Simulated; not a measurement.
# What pressure 30 GPa does to PbS

The reference is PbS in the rock salt structure (space group Fm-3m, No. 225; a = 5.903 Å).

One thing is altered: a hydrostatic pressure of 30 GPa.

Computed with Kohn–Sham DFT with the PBEsol functional, run with PAW and 420 eV plane waves, no SOC. Settings: 10×10×10 k-points, 0.05 eV Fermi–Dirac smearing.

| quantity | base | changed | shift |
|---|---|---|---|
| volume per atom | 25.71 Å³ | 19.45 Å³ | -6.26 Å³ |
| density | 7.73 g/cm³ | 10.22 g/cm³ | +2.49 g/cm³ |
| lattice parameter a | 5.903 Å | 5.378 Å | -0.5244 Å |
| shortest interatomic distance | 2.951 Å | 2.689 Å | -0.262 Å |
| enthalpy H = E + PV relative to the base's energy | – | +4.10 eV/atom | – |
| band gap | 0.19 eV | not resolved (the edges found look like a band crossing or inverted bands) | – |

With Pb present, leaving out spin-orbit coupling can change the band edges. Load acts through the strain it causes; cell and atoms are relaxed under it. Stability against distortions was not tested. The changed cell is held in the rock salt structure, which real PbS leaves well below 30 GPa, so it is hypothetical; the high-pressure phases were not computed. The zero or small gap of PbS can change with the level of theory.
